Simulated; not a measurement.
SiS2 (I-42d, No. 122, 6 atoms in the cell; start COD 1528804; the formula has other measured phases) was calculated with HSE06 (plane waves, PAW).

Run with plane-wave cutoff 460 eV, 6×6×6 k mesh, Fermi–Dirac smearing 0.01 eV, scalar-relativistic PAW data made under PBE.

Cell (measured lattice):

```cif
data_S8Si4
_chemical_formula_sum 'S8 Si4'
_space_group_name_H-M_alt 'I-42d'
_space_group_IT_number 122
_space_group_name_Hall 'I -4 2bw'
_cell_length_a 5.42000
_cell_length_b 5.42000
_cell_length_c 8.71800
_cell_angle_alpha 90.000
_cell_angle_beta 90.000
_cell_angle_gamma 90.000
loop_
_atom_site_label
_atom_site_type_symbol
_atom_site_symmetry_multiplicity
_atom_site_Wyckoff_symbol
_atom_site_fract_x
_atom_site_fract_y
_atom_site_fract_z
_atom_site_occupancy
S1 S 8 d 0.22720 0.25000 0.12500 1
Si1 Si 4 a 0.00000 0.00000 0.00000 1
```
(The calculation used a cell of 6 atoms; values per cell refer to that cell.)

**Question.** Give the computed band gap and smallest direct gap on the k points sampled.

**Answer.** 
- band gap: 3.96 eV (indirect)
- smallest direct gap on the k points sampled: 4.07 eV

Note: cell and atoms aren't relaxed at this level (largest force component 0.07 eV/Å, pressure 1.3 GPa).

The computed numbers hold no vibrational or temperature effects.
